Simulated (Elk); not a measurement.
Input and output of a self-consistent single point for ZnTe (F-43m, 2 atoms in the cell) (Elk).

Level of theory: LDA (PW92), all-electron FP-LAPW, Elk's shipped species files, APW+lo basis with extra local orbitals run with Elk.

```
ZnTe
1.0
    0.00000     3.03575     3.03575
    3.03575     0.00000     3.03575
    3.03575     3.03575     0.00000
Zn Te
1 1
Direct
  0.50000   0.50000   0.50000
  0.25000   0.25000   0.25000
```

Reference input (self-consistent single point, DFT, PBE, all-electron FP-LAPW, Elk's shipped species files, APW+lo basis with extra local orbitals): xctype = 20; rgkmax = 7.5; stype = 0; swidth = 0.0001 Ha; ngridk = 6 6 6; tforce = true; gmaxvr = 18 1/bohr; lmaxapw = 10; lmaxo = 8; nxlo = 2; lorbcnd = true; lradstp = 2. This run's input differs from it in these lines:

```diff
@@ -4,3 +4,3 @@
 xctype
-  20
+  3
```

The program printed (abridged):

```
│ Self-consistent loop started │
│ Loop number : 1 │
 total energy                :     -8588.89731740
│ Loop number : 2 │
 total energy                :     -8588.94948307
RMS change in Kohn-Sham potential (target) :   0.6884947237E-01 (  0.1000000000E-05)
Absolute change in total energy (target)   :   0.5216567118E-01 (  0.1000000000E-03)
│ Loop number : 3 │
 total energy                :     -8588.87442716
RMS change in Kohn-Sham potential (target) :   0.6390027320E-01 (  0.1000000000E-05)
Absolute change in total energy (target)   :   0.6201449363E-01 (  0.1000000000E-03)
│ Loop number : 4 │
   [... lines left out ...]
Absolute change in total energy (target)   :   0.7904930571E-03 (  0.1000000000E-03)
│ Loop number : 13 │
 total energy                :     -8584.76250827
RMS change in Kohn-Sham potential (target) :   0.9889588197E-06 (  0.1000000000E-05)
Absolute change in total energy (target)   :   0.2566896583E-03 (  0.1000000000E-03)
│ Loop number : 14 │
 total energy                :     -8584.76249635
RMS change in Kohn-Sham potential (target) :   0.1056983551E-06 (  0.1000000000E-05)
Absolute change in total energy (target)   :   0.7609532440E-04 (  0.1000000000E-03)
Convergence targets achieved

│ Loop number : 15 │

Energies :
 Fermi                       :     0.150514467655
 total energy                :     -8584.76250623

Density of states at Fermi energy :   0.8412780048E-05
 (states/Hartree/unit cell)

Estimated indirect band gap :   0.3964296920E-01
 from k-point      1 to k-point      1
Estimated direct band gap   :   0.3964296920E-01
 at k-point      1

Charges :
 core                        :    48.00000000
 valence                     :    34.00000000
 interstitial                :    3.908421744
 muffin-tins (core leakage)
  species :    1 (Zn)
   atom    1                 :    28.59719988     (  0.2298690713E-03)
  species :    2 (Te)
   atom    1                 :    49.49437838     (  0.1133029124E-02)
 total in muffin-tins        :    78.09157826
   [... lines left out ...]
   total force               :     0.00000000   -0.00000000    0.00000000
   total magnitude           :     0.00000000
 species :    2 (Te)
  atom :    1
   Hellmann-Feynman          :     0.00000000    0.00000000    0.00000000
   IBS                       :    -0.00000000   -0.00000000   -0.00000000
   total force               :    -0.00000000    0.00000000   -0.00000000
   total magnitude           :     0.00000000
```

The run converged in 15 iterations. The count includes the last loop, which Elk runs after its targets are met. Against the reference run the gap on the mesh goes from 1.302 to 1.079 eV.

The starting cell comes from a database of computed structures (which also holds hypothetical and non-ambient phases and stackings), without a prior relaxation at this level. Its lattice was rescaled by a random factor within 2.5 % of one. Spin-orbit coupling is off. Values depend on the basis (sphere radii, cutoffs, local orbitals), which need not be converged.
